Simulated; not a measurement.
## Carrier doping in Ta2O5

Consider Ta2O5 (space group Pmmm, No. 47; a = 3.670 Å, b = 3.859 Å, c = 6.433 Å; a cell from a computed database, its experimental status unchecked).

Carriers are added at fixed cell with a uniform background, and the atoms are relaxed again at each doping within the Pmmm symmetry and without spin polarisation, so magnetic or distorted states were not tried; the Fermi–Dirac width is that of 300 K.

The values are results of PBEsol, spin-orbit coupling left out, not measurements.

Notes on the quantities. Fermi level from band edge: Fermi level relative to the doped band's edge (positive inside the band; to 0.05 eV).

| change | Fermi level from band edge | gap between the host's bands | gap character |
|---|---|---|---|
| undoped | – | 0.32 eV | indirect, between S and R → X |
| electrons 2.0×10^21 cm⁻³ | +0.25 eV | 0.71 eV | indirect, S → X |
| electrons 7.0×10^21 cm⁻³ | +0.45 eV | 1.56 eV | indirect, R → Γ |
| electrons 1.0×10^22 cm⁻³ | +0.55 eV | 1.91 eV | indirect, R → Γ |
| electrons 2.0×10^22 cm⁻³ | +0.80 eV | 2.52 eV | indirect, R → Γ |
| holes 2.0×10^21 cm⁻³ | +0.25 eV | 0.93 eV | indirect, S → X |
| holes 7.0×10^21 cm⁻³ | ? | ? | indirect, S → X |
| holes 1.0×10^22 cm⁻³ | +0.50 eV | 1.59 eV | indirect, S → X |
| holes 2.0×10^22 cm⁻³ | +0.65 eV | 2.21 eV | indirect, S → X |

What belongs in the blanks?


- holes 7.0×10^21 cm⁻³, Fermi level from band edge: +0.40 eV
- holes 7.0×10^21 cm⁻³, gap between the host's bands: 1.44 eV

Carriers are added with a uniform compensating background; total energy and stress of such cells depend on the potential's zero and are not compared; many-body gap narrowing is missing at this level. With Ta present, leaving out spin-orbit coupling can change the band edges. No phonon test of stability was made.
